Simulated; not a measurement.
Base system: Sn (space group I4_1/amd, No. 141; a = 5.9470 Å, c = 3.2123 Å). Axes: x, y, z lie along a, b, c of the conventional cell.

Level of theory: PBE (plane waves to 420 eV, PAW, without spin-orbit coupling).

Strains are applied to the cell and any free atomic positions relax; under biaxial strain the out-of-plane vector relaxes too.

One change was made to it. Results:

The energy goes up by 9.2 meV/atom; the pressure (mean of the normal stresses, compression positive) goes from zero to -1.8 GPa.

Problem. What was done to the base?
A. strain tensor (xx, yy, zz, yz, xz, xy) = (+2.40, +0.55, +1.34, −1.24, +1.17, +0.12) %
B. biaxial strain −4.59 %, plane normal [001], relaxed out of plane
C. uniaxial strain ε_zz = −0.37 %

Solution. A, strain tensor (xx, yy, zz, yz, xz, xy) = (+2.40, +0.55, +1.34, −1.24, +1.17, +0.12) %. For comparison, the energy relative to the base in the other runs: uniaxial strain ε_zz = −0.37 % gives +0.1 meV/atom; biaxial strain −4.59 %, plane normal [001], relaxed out of plane gives +40 meV/atom.

A biaxial case was relaxed in a doubled cell and then solved in the primitive one. Without a gap, meshes like the base's 16×16×16 leave anisotropic stresses uncertain by several tenths of a GPa, and small strain energies with them. No phonon test of stability was made.

The program is a quantum-chemistry and plane-wave code.
